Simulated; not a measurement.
**A computed series for VBiO4: pressure series**

Take VBiO₄ (space group I4_1/a, No. 88; a = 5.166 Å, c = 11.779 Å) as the base.

Cell and atoms are relaxed at each pressure.

Computed with PBE (plane waves to 420 eV, PAW, spin-orbit coupling left out), earlier PAW set.

```json
[
 {"pressure (GPa)": "-2", "volume per atom (Å³/atom)": "13.324"},
 {"pressure (GPa)": "-1", "volume per atom (Å³/atom)": "13.208"},
 {"pressure (GPa)": "0", "volume per atom (Å³/atom)": "13.099"},
 {"pressure (GPa)": "1.8", "volume per atom (Å³/atom)": "12.915"},
 {"pressure (GPa)": "4.2", "volume per atom (Å³/atom)": "?"},
 {"pressure (GPa)": "9", "volume per atom (Å³/atom)": "12.297"}
]
```

### Question
Fit the third-order Birch–Murnaghan form P(V) = (3B₀/2)[(V₀/V)^(7/3) − (V₀/V)^(5/3)]·[1 + (3/4)(B₀′ − 4)((V₀/V)^(2/3) − 1)] (squares taken in P) to the rows shown and predict the withheld row.

### Answer
Least squares on the printed values gives V₀ = 13.099 Å³/atom, B₀ = 123 GPa, B₀′ = 4.7; this predicts 12.690 Å³/atom, and the run gives 12.690 Å³/atom, in agreement.

Load acts through the strain it causes; cell and atoms are relaxed under it. Whether these cells are dynamically stable was not tested. No other phases were tried under pressure. Starting moments died away, wholly or in part, for the base; another magnetic solution may exist. All final runs are without spin polarisation.

The program is a code for electronic structure.
